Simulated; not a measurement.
Pressure series in Si

Base system: Si in the diamond structure (space group Fd-3m, No. 227).

```
Si
1.0
    0.00000     2.73494     2.73494
    2.73494     0.00000     2.73494
    2.73494     2.73494     0.00000
Si
2
Cartesian
  2.73494   2.73494   2.73494
  4.10241   4.10241   4.10241
```

Cell and atoms are relaxed at each pressure.

The values are results of PBE (PAW, no spin-orbit coupling), earlier PAW set, not measurements.

```json
[
 {"change": "base", "band gap": "0.61 eV", "density": "2.28 g/cm³", "shortest interatomic distance": "236.9 pm"},
 {"change": "pressure −2 GPa", "band gap": "0.66 eV", "density": "2.23 g/cm³", "shortest interatomic distance": "238.7 pm"},
 {"change": "pressure −1 GPa", "band gap": "0.63 eV", "density": "2.25 g/cm³", "shortest interatomic distance": "___"},
 {"change": "pressure 3 GPa", "band gap": "0.56 eV", "density": "2.35 g/cm³", "shortest interatomic distance": "234.4 pm"},
 {"change": "pressure 7 GPa", "band gap": "0.48 eV", "density": "2.44 g/cm³", "shortest interatomic distance": "231.5 pm"},
 {"change": "pressure 15 GPa", "band gap": "0.36 eV", "density": "2.59 g/cm³", "shortest interatomic distance": "226.9 pm"},
 {"change": "pressure 30 GPa", "band gap": "___", "density": "2.83 g/cm³", "shortest interatomic distance": "220.4 pm"},
 {"change": "pressure 50 GPa", "band gap": "zero", "density": "___", "shortest interatomic distance": "214.1 pm"},
 {"change": "pressure 75 GPa", "band gap": "zero", "density": "3.36 g/cm³", "shortest interatomic distance": "208.2 pm"},
 {"change": "pressure 100 GPa", "band gap": "zero", "density": "3.59 g/cm³", "shortest interatomic distance": "___"}
]
```

Q: Complete the table.

A: 
- pressure −1 GPa, shortest interatomic distance: 237.8 pm
- pressure 30 GPa, band gap: 0.15 eV
- pressure 50 GPa, density: 3.09 g/cm³
- pressure 100 GPa, shortest interatomic distance: 203.6 pm

A case with no gap was solved on a k-mesh chosen for an insulator, which is coarse for it. Load acts through the strain it causes; cell and atoms are relaxed under it. Stability against distortions was not tested. Measured, Si leaves this structure (for the β-tin structure) near 12 GPa (room temperature; as listed in arXiv:1906.07825). The zero or small gap of Si under pressure 30 GPa and Si under pressure 50 GPa can change with the level of theory.
